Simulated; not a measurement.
The parent structure is MgS in the rock salt structure (space group Fm-3m, No. 225; a = 5.230 Å). Axes: x, y, z lie along the cube axes.

The values are results of PBE (plane waves to 420 eV, PAW, no spin-orbit coupling), earlier PAW set, not measurements.

Strains are applied to the cell and any free atomic positions relax; under biaxial strain the out-of-plane vector relaxes too.

One change was made to it. Results:

The band gap decreases by 0.082 eV to 2.67 eV; the volume per atom drops by 0.54 Å³ to 17.34 Å³.

Q: Name the change that was made.
A) biaxial strain −4.53 %, plane normal [001], relaxed out of plane
B) biaxial strain −4.72 %, plane normal [001], relaxed out of plane
C) strain tensor (xx, yy, zz, yz, xz, xy) = (−0.22, +2.03, +1.34, +0.73, +0.17, −0.10) %
D) isotropic strain −4.33 %
E) biaxial strain −2.20 %, plane normal [001], relaxed out of plane

A: E, biaxial strain −2.20 %, plane normal [001], relaxed out of plane. For comparison, the band gap in the other runs: biaxial strain −4.53 %, plane normal [001], relaxed out of plane gives 2.63 eV; biaxial strain −4.72 %, plane normal [001], relaxed out of plane gives 2.63 eV; strain tensor (xx, yy, zz, yz, xz, xy) = (−0.22, +2.03, +1.34, +0.73, +0.17, −0.10) % gives 2.54 eV; isotropic strain −4.33 % gives 3.03 eV.

Whether these cells are dynamically stable was not tested.

The program is a code for electronic structure.
